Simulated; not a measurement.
Bond-angle distributions (per cent of the angles at each element, bins of 10°) of a relaxed model of amorphous Hf12Al32O72 at 5.03 g/cm³. These are PBE, scalar-relativistic without spin-orbit coupling (plane waves to 420 eV, PAW) values and carry that method's errors.

The cell was made by melting and quenching with the CHGNet potential and then relaxed with DFT. O atoms were pushed apart under 1.9 Å during the dynamics, to hinder bonds among them. The hot cell started wider than the set density and was brought back towards it in steps. It is the lowest in DFT energy of 4 quenches. It is a model cell: composition and starting density were chosen by hand, and all elements were melted together. No dispersion term was used. A short ab initio anneal came between quench and relaxation. Its density started from a set value of 5.16 and ended at 5.03 g/cm³. The quench (nominally 150 K/ps over its main leg) was far faster than any real one, so the model tends to hold more defects than a real film. Values belong to this one cell and scatter from quench to quench. Volume and shape were free in the relaxation.

Neighbours within Hf-Hf 3.34 Å, Hf-Al 3.00 Å, Hf-O 2.64 Å, Al-Al 2.66 Å, Al-O 2.36 Å, O-O 1.58 Å count as bonded. Two cations that share two anions don't count as bonded, nor two that share one unless they lie closer than Hf-Hf 3.25 Å, Hf-Al 2.92 Å, Al-Al 2.59 Å.

```csv
angle (°),at Hf,at Al,at O
50-60,0,0,0
60-70,5,0,0
70-80,21,5,0
80-90,20,21,5
90-100,13,18,23
100-110,6,23,17
110-120,7,12,17
120-130,4,8,15
130-140,8,3,12
140-150,7,3,8
150-160,6,4,3
160-170,3,3,0
170-180,1,1,0
```

They go with these counts of neighbours within the cut-offs, cation contacts included: Hf mean 6.2, most often 6; Al mean 4.6, most often 5; O mean 3.1, most often 3.
